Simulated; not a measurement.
A structure of fcc Al (1 1 0) on tetragonal BaTiO3 (1 1 0) (film strained to the substrate, started from cuts of the bulks and a machine-learned relaxation; slabs Ba5Ti5O13 and Al16, which can lie off the formulas) off equilibrium:

```xyz
39
Lattice="5.6367 0.0000 0.0033 0.0000 4.2023 -0.0161 0.4850 -1.8513 26.1649" Properties=species:S:1:pos:R:3 pbc="T T T"
Ba     1.2407    -0.3049     1.1426
Ti     4.0576     1.8854     1.3433
O      4.0621     3.7590     1.2370
Ba     4.0454    -0.2323     4.0904
Ti     1.2250     1.9255     4.0618
O      1.2312    -0.4334     4.0504
O      2.6126     1.7418     2.5755
O      5.4942     1.7393     2.5859
Ba     1.2222    -0.2152     6.9030
Ti     4.0387     1.9542     6.9161
O      4.0423    -0.4064     6.8849
O      5.4546     1.7642     5.4520
O      2.6429     1.7624     5.4544
Ba     4.0390    -0.1890     9.7278
Ti     1.2228     1.9669     9.7575
O      1.2203    -0.3805     9.7242
O      2.6458     1.7899     8.2907
O      5.4345     1.7894     8.2919
Ba     1.2277    -0.2249    12.6324
Ti     4.0463     1.9642    12.4843
O      4.0385    -0.3730    12.5559
O      5.4735     1.8143    11.1689
O      2.6052     1.8147    11.1687
Al     4.0146    -0.3797    16.2562
Al     1.1790    -0.4023    16.2100
Al     5.3701     1.7336    15.0511
Al     2.6228     1.7345    15.0964
Al     1.1891    -0.6420    19.1072
Al     4.0044    -0.6571    19.1228
Al     2.5931     1.4667    17.8938
Al     5.4196     1.4709    17.8841
Al     4.0086    -0.5561    21.9487
Al     1.1833    -0.6306    21.9088
Al     5.4129     1.4726    20.7003
Al     2.5926     1.4678    20.7030
Al     1.1290    -0.1732    24.6642
Al     3.9477    -0.2097    24.8354
Al     2.6043     1.8669    23.6314
Al     5.3502     1.8912    23.6791
```

Method: PBE (plane waves to 420 eV, PAW). Scalar-relativistic, without spin–orbit coupling; the runs are not spin-polarised. Its k-point mesh 6×8×1, Fermi–Dirac width 0.05 eV.

Task: What forces act on the atoms (eV/Å, in the order given), and what is the pressure?

Result: 
```tsv
atom	Fx	Fy	Fz
Ba1	0.140	-0.060	0.436
Ti2	-0.202	0.772	1.331
O3	0.026	-0.501	-0.093
Ba4	0.024	-0.060	0.269
Ti5	-0.098	0.273	0.964
O6	0.011	-0.121	-0.273
O7	0.358	-0.107	-0.770
O8	0.142	-0.220	-0.524
Ba9	-0.001	-0.009	0.006
Ti10	0.024	0.214	-0.016
O11	-0.001	-0.109	0.033
O12	0.181	-0.031	-0.348
O13	-0.191	-0.034	-0.397
Ba14	0.011	-0.049	-0.245
Ti15	0.004	0.301	-0.851
O16	0.007	-0.186	0.247
O17	-0.165	-0.037	0.320
O18	0.180	-0.045	0.331
Ba19	-0.020	-0.075	-0.374
Ti20	-0.047	0.834	-1.021
O21	0.019	-0.535	0.060
O22	-0.129	-0.207	0.552
O23	0.081	-0.228	0.512
Al24	-0.044	-0.167	0.272
Al25	0.019	0.005	0.372
Al26	0.171	0.006	0.090
Al27	-0.094	0.019	-0.057
Al28	-0.023	0.006	0.058
Al29	0.006	0.002	0.102
Al30	0.010	0.160	-0.247
Al31	-0.020	0.162	-0.237
Al32	-0.022	0.078	0.221
Al33	-0.032	0.243	0.206
Al34	-0.024	0.008	-0.025
Al35	0.013	0.027	-0.048
Al36	-0.153	-0.046	-0.003
Al37	-0.116	-0.053	-0.113
Al38	-0.180	-0.076	-0.341
Al39	0.134	-0.154	-0.400
```

Pressure: -0.52 GPa.
